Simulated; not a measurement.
**ZnSe, response to strain**

Base system: ZnSe in the zinc blende structure (space group F-43m, No. 216; a = 5.6333 Å). Axes: x, y, z lie along the cube axes.

Strains are applied to the cell and any free atomic positions relax; under biaxial strain the out-of-plane vector relaxes too.

Computed with PBEsol, no SOC.

Candidates:
(a) biaxial strain −0.50 %, plane normal [001], relaxed out of plane
(b) biaxial strain +2.50 %, plane normal [001], relaxed out of plane
(c) biaxial strain +1.50 %, plane normal [001], relaxed out of plane
(d) biaxial strain +0.50 %, plane normal [001], relaxed out of plane
(e) biaxial strain −1.00 %, plane normal [001], relaxed out of plane

Notes on the quantities. in-plane stress: mean in-plane stress (compression positive).

Task: Order them by in-plane stress, highest first.

Result: (e) biaxial strain −1.00 %, plane normal [001], relaxed out of plane (+0.8 GPa), (a) biaxial strain −0.50 %, plane normal [001], relaxed out of plane (+0.4 GPa), (d) biaxial strain +0.50 %, plane normal [001], relaxed out of plane (-0.4 GPa), (c) biaxial strain +1.50 %, plane normal [001], relaxed out of plane (-1.1 GPa), (b) biaxial strain +2.50 %, plane normal [001], relaxed out of plane (-1.8 GPa)

Stability against distortions was not tested.
